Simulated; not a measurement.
## Quick settings and what they miss: Ga2O3 (P1, 10 atoms in the cell)

Self-consistent single point.

```yaml
crystal:
  lattice:
    - [2.49870, 1.44263, 4.48355]
    - [-2.49870, 1.44263, 4.48355]
    - [0.00000, -2.88525, 4.48355]
  atoms:
    - { symbol: Ga, position: [0.86701, 0.84361, 0.85250] }
    - { symbol: Ga, position: [0.13022, 0.14470, 0.16232] }
    - { symbol: Ga, position: [0.64389, 0.64980, 0.64373] }
    - { symbol: Ga, position: [0.33428, 0.37228, 0.36155] }
    - { symbol: O, position: [0.78955, 0.41563, 0.03229] }
    - { symbol: O, position: [0.22931, 0.56475, 0.94633] }
    - { symbol: O, position: [0.05466, 0.77183, 0.44148] }
    - { symbol: O, position: [0.95195, 0.24134, 0.55290] }
    - { symbol: O, position: [0.47830, 0.03818, 0.73842] }
    - { symbol: O, position: [0.52084, 0.95788, 0.26849] }
```

Computed with LDA (PW92), PAW files made with PBE (plane waves).

Base settings: basis.ecutwfc = 420 eV; kpoints.mp_grid.grid = 4 4 4; kpoints.mp_grid.shift = 0.5 0.5 0.5; hamiltonian.xc = lda; hamiltonian.pseudopotentials = {kind: paw} (the program's default PAW files); scf.occupations.method = fixed.

Tight run (finer mesh or higher cutoff; not a proven limit): basis.ecutwfc: 420 eV → 590 eV; kpoints.mp_grid.grid: 4 4 4 → 6 6 6; scf.convergence.dr2_threshold: default (1e-07 eV) → 1e-09 eV. It gave top of the valence band (on the code's own zero) 8.81 eV; gap on the k-point mesh 2.76 eV; pressure -2.40 GPa; largest force (vector length) 2.997 eV/Å.

Quick runs, as changes from the base:
- A: the base itself
- B: basis.ecutwfc: 420 eV → 210 eV; kpoints.mp_grid.grid: 4 4 4 → 2 2 2
- C: basis.ecutwfc: 420 eV → 335 eV; kpoints.mp_grid.grid: 4 4 4 → 2 2 2; scf.convergence.dr2_threshold: default (1e-07 eV) → 0.001 eV
- D: basis.ecutwfc: 420 eV → 295 eV
- E: basis.ecutwfc: 420 eV → 250 eV; kpoints.mp_grid.grid: 4 4 4 → 6 6 6; scf.convergence.dr2_threshold: default (1e-07 eV) → 0.0001 eV

Gaps are read on each run's own mesh, which may miss the band edges.

The count of work is k-points × plane waves × bands × iterations; it is no time. 

Pressures in the table are the program's without its Pulay estimate, at a fixed set of plane waves; the tight run's value above holds the estimate.

The starting cell comes from a database of computed structures (which also holds hypothetical and non-ambient phases and stackings), without a prior relaxation at this level. Its atoms were displaced at random from the sites of space group no. 167. In the base run, forces exceed 1 eV/Å. The shifted mesh does not hold Γ, so a gap read on it misses any band edge there.

| run | energy less tight (meV/atom) | pressure less tight (GPa) | largest miss in a force vector (eV/Å) | gap on the mesh less tight (eV) | count of work / tight |
|---|---|---|---|---|---|
| A | 3.7 | -0.65 | 0.002 | 0.271 | 0.16 |
| B | 4436.8 | -303.79 | 0.850 | 0.881 | 0.0065 |
| C | 84.3 | -9.99 | 0.047 | 1.251 | 0.0077 |
| D | 301.8 | -32.29 | 0.114 | 0.236 | 0.095 |
| E | 1268.2 | -111.68 | 0.571 | -0.177 | 0.16 |

Among the runs at the tight run's level, the energy misses run from 3.7 to 4436.8 meV/atom.

Left out of this page: 1 run of the series outside the window shown, repeating another row's setting, or not comparable.

Keys are those of the program.
